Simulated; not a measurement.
Cell and atoms of amorphous Si17O34 on fcc Al (001): The frame is taken from a snapshot of dynamics held at 300 K (mean kinetic temperature of the stretch 296 K), run with the CHGNet potential and a short-range wall. O atoms were pushed apart under 1.9 Å during the dynamics, to hinder bonds among them. The film was packed at a set density and make-up, and crystal atoms are held in the hot stages. The stretch lasted under a few ps.

```
Al40O34Si17
1.0
    8.08392     0.00000     0.00000
    0.00000     8.08392     0.00000
    0.00000     0.00000    22.77308
Al Si O
40 17 34
Direct
  0.03574   0.90695   0.00974
  0.30346   0.00696   0.96965
  0.13530   0.51772   0.99995
  0.40181   0.64974   0.90482
  0.66344   0.93513   0.92942
  0.83730   0.17344   0.97978
  0.45153   0.30259   0.94264
  0.83777   0.68038   0.95463
  0.02758   0.23176   0.10604
  0.29243   0.88632   0.08949
  0.94430   0.75139   0.10106
  0.21933   0.53805   0.10780
  0.47520   0.20033   0.08565
  0.74273   0.01746   0.09197
  0.57317   0.66717   0.08236
  0.79007   0.44918   0.04685
  0.00000   0.00000   0.19066
  0.25000   0.25000   0.19066
  0.00000   0.50001   0.19066
  0.25000   0.75000   0.19066
  0.50001   0.00000   0.19066
  0.75000   0.25000   0.19066
  0.50001   0.50001   0.19066
  0.75000   0.75000   0.19066
  0.98584   0.26152   0.27982
  0.24967   0.99518   0.29285
  0.99210   0.78568   0.28347
  0.21157   0.52974   0.28349
  0.48905   0.27149   0.28050
  0.72096   0.01693   0.29099
  0.49812   0.76861   0.28555
  0.75067   0.50321   0.27137
  0.04192   0.07888   0.39279
  0.30900   0.39019   0.39437
  0.98830   0.45484   0.36756
  0.39526   0.76917   0.39626
  0.44815   0.08960   0.37939
  0.73287   0.24020   0.37167
  0.65575   0.54397   0.45067
  0.81722   0.78472   0.38954
  0.06396   0.70286   0.73311
  0.34527   0.48731   0.60226
  0.67832   0.47044   0.84180
  0.16996   0.93860   0.67841
  0.79538   0.10801   0.66089
  0.14436   0.78940   0.47120
  0.68636   0.94993   0.58094
  0.84832   0.16693   0.48102
  0.30988   0.88525   0.58962
  0.28052   0.17655   0.76703
  0.77765   0.75895   0.81561
  0.48605   0.34229   0.52390
  0.64099   0.10596   0.79307
  0.75010   0.55043   0.59779
  0.11283   0.23543   0.87407
  0.00355   0.48083   0.55290
  0.21402   0.52767   0.79027
  0.06125   0.71242   0.96632
  0.45146   0.11768   0.80421
  0.84773   0.55883   0.41762
  0.71495   0.05174   0.73026
  0.43762   0.84627   0.93377
  0.37407   0.69385   0.59042
  0.63588   0.15056   0.93532
  0.49025   0.99412   0.58472
  0.14286   0.44137   0.60377
  0.40308   0.17387   0.01320
  0.99095   0.05691   0.65780
  0.82146   0.62515   0.87487
  0.60997   0.75229   0.43575
  0.12429   0.13369   0.81229
  0.54071   0.46612   0.89102
  0.72440   0.74964   0.58518
  0.97965   0.86921   0.43325
  0.31404   0.37185   0.75919
  0.32157   0.49624   0.95739
  0.10192   0.42682   0.84972
  0.18894   0.92147   0.53103
  0.07164   0.62157   0.50356
  0.95383   0.31028   0.51944
  0.96208   0.18664   0.91700
  0.66206   0.61223   0.78634
  0.29103   0.15808   0.90980
  0.72886   0.27904   0.82169
  0.33492   0.64661   0.83142
  0.95417   0.80268   0.78972
  0.64927   0.48071   0.53070
  0.27399   0.08841   0.70411
  0.69849   0.94156   0.83869
  0.47294   0.41796   0.45510
  0.77259   0.02086   0.52311
```

These are PBE, scalar-relativistic without spin-orbit coupling (plane waves to 420 eV, PAW) values and carry that method's errors. Sampling: a 2×2×1 Γ-centred mesh; Fermi-Dirac width 0.1 eV; no spin polarisation.

Question: What static pressure (without the ions' kinetic part) does the frame have on this sampling and cutoff?

Answer: -0.76 GPa

Question: Give the DFT forces beside those of the CHGNet potential, and the mean absolute difference of the components.

Answer: 
```csv
atom,Fx,Fy,Fz,Fx CHGNet,Fy CHGNet,Fz CHGNet
Al1,-0.23,0.26,0.35,-0.25,0.20,0.12
Al2,0.45,0.11,0.36,0.80,0.18,0.15
Al3,-0.12,0.50,0.27,-0.22,0.02,0.15
Al4,-1.53,-1.13,-0.12,-0.66,-0.88,-0.27
Al5,-1.29,-0.52,-0.26,-0.82,-0.70,0.05
Al6,-0.15,0.82,0.39,-0.43,0.34,0.49
Al7,-0.12,-0.71,1.05,0.04,-0.26,0.58
Al8,0.05,-0.53,0.63,-0.16,-0.19,0.36
Al9,-0.29,0.27,-0.55,-0.41,0.21,-0.48
Al10,0.07,-0.03,0.26,0.02,0.10,-0.05
Al11,0.17,-0.76,0.42,0.18,-0.43,0.19
Al12,0.57,-0.72,-0.11,0.45,-0.43,-0.28
Al13,-0.09,0.47,0.67,0.00,0.27,0.71
Al14,0.41,-0.31,0.16,0.28,-0.05,0.30
Al15,-0.14,0.38,0.26,-0.14,0.36,0.51
Al16,0.30,-0.16,-0.12,0.40,-0.34,-0.10
Al17,0.06,-0.07,0.21,-0.02,-0.10,0.09
Al18,0.24,0.00,0.24,0.28,0.01,0.34
Al19,-0.37,0.20,-0.37,-0.30,0.03,-0.10
Al20,-0.04,0.34,1.34,0.03,0.35,0.90
Al21,-0.09,-0.02,-0.04,-0.02,-0.03,-0.04
Al22,-0.10,-0.21,-0.27,-0.06,-0.24,-0.32
Al23,-0.33,0.08,-0.21,-0.22,0.17,-0.20
Al24,-0.30,0.31,0.34,-0.39,0.25,0.23
Al25,0.25,-0.92,-0.38,0.14,-0.72,-0.28
Al26,-0.44,0.50,-0.54,-0.27,0.22,-0.35
Al27,-0.43,-0.36,0.03,-0.44,-0.15,0.01
Al28,0.77,-0.24,0.03,0.52,-0.07,0.06
Al29,-0.43,0.12,0.04,-0.19,0.11,-0.06
Al30,0.42,-0.60,-0.43,0.18,-0.28,-0.40
Al31,0.21,-0.66,-0.47,0.00,-0.33,-0.41
Al32,-0.20,0.33,0.48,-0.18,0.19,0.36
Al33,0.23,0.26,-0.24,0.00,0.05,0.02
Al34,0.16,-0.12,-0.26,0.20,-0.08,0.09
Al35,0.20,0.46,0.61,-0.03,0.23,0.40
Al36,0.13,0.05,0.75,0.34,0.22,0.64
Al37,-0.43,-0.01,0.00,-0.18,-0.32,-0.09
Al38,0.14,-0.14,0.32,0.33,-0.07,0.16
Al39,-0.26,-0.18,1.27,-0.29,-0.38,0.68
Al40,-1.41,-0.75,-0.08,-0.69,-0.58,-0.28
Si41,-1.24,0.64,-1.22,-0.53,0.28,0.00
Si42,0.16,1.07,0.66,0.05,0.23,-0.01
Si43,2.51,0.00,-1.92,1.52,-0.38,-1.58
Si44,-2.91,-1.17,-1.64,-1.38,-0.27,-1.23
Si45,0.04,-0.09,0.36,0.11,0.00,0.15
Si46,0.84,0.36,1.21,0.41,0.13,0.99
Si47,-0.21,-0.90,1.81,0.16,-0.26,1.19
Si48,0.35,1.31,-0.54,0.35,0.57,-0.79
Si49,0.25,0.61,-0.91,-0.01,0.21,-0.57
Si50,0.37,-0.81,1.52,0.18,-0.46,0.87
Si51,1.34,-0.02,0.54,0.35,0.01,0.26
Si52,0.62,-1.27,0.46,-0.14,0.04,0.71
Si53,2.77,0.28,0.50,2.22,0.72,0.05
Si54,-0.22,-0.60,-0.23,0.03,0.04,-0.31
Si55,-0.02,-0.45,0.64,0.29,0.20,0.51
Si56,-0.36,0.98,-0.04,0.11,0.53,0.22
Si57,0.49,0.33,2.96,-0.04,0.01,1.90
O58,-0.50,-0.22,-0.60,-0.38,-0.36,-0.52
O59,-2.28,-0.02,-0.81,-2.07,-0.20,-0.44
O60,0.69,0.52,-0.83,0.34,0.55,-0.34
O61,-0.01,0.41,-0.49,-0.12,0.10,0.04
O62,0.92,1.04,0.14,0.52,0.97,0.05
O63,-0.61,-1.54,0.00,-0.34,-0.70,0.06
O64,-0.14,0.62,0.29,0.07,0.66,0.08
O65,-1.63,-0.69,-0.13,-0.83,-0.38,-0.30
O66,0.82,0.31,-0.28,0.18,0.13,-0.36
O67,-0.18,0.66,-1.36,-0.31,0.05,-1.22
O68,1.07,-1.15,0.78,0.28,-0.62,0.22
O69,-1.30,-1.10,-1.14,-0.41,-0.57,-0.37
O70,-0.41,0.18,-1.02,-0.06,0.35,-0.44
O71,0.82,-0.49,-1.53,0.60,-0.60,-0.94
O72,-0.27,-0.53,0.84,-0.58,-0.52,0.90
O73,0.01,1.26,0.10,-0.12,0.39,0.00
O74,1.12,0.36,0.44,0.49,0.03,0.46
O75,-0.31,0.85,-0.24,-0.04,0.57,-0.18
O76,0.05,-0.42,-0.21,0.06,0.10,-0.13
O77,0.97,0.39,-0.67,0.65,0.25,-0.30
O78,0.15,-0.95,-0.79,0.29,-0.52,-0.44
O79,0.14,-0.82,0.73,0.13,-0.20,0.05
O80,-0.12,-1.16,-0.47,0.13,-0.60,-0.22
O81,0.87,0.57,-0.93,0.57,0.26,-0.80
O82,-0.18,-0.63,0.68,0.06,-0.45,0.75
O83,-0.64,2.05,-0.58,-0.64,1.05,-0.39
O84,-0.54,1.01,-0.50,-0.35,0.47,-0.21
O85,-0.29,-0.06,0.16,-0.31,0.00,-0.03
O86,0.22,-0.07,-0.69,0.74,-0.03,-0.79
O87,0.66,0.63,0.25,0.28,0.40,-0.16
O88,1.50,1.74,1.46,0.88,0.64,0.86
O89,-0.30,-0.66,0.00,-0.41,-0.11,0.09
O90,-1.74,0.85,-1.95,-0.92,0.26,-0.65
O91,0.64,0.44,-0.82,0.09,0.18,-0.56
```
(forces in eV/Å)
Mean absolute difference 0.293 eV/Å against an r.m.s. DFT component of 0.77 eV/Å.
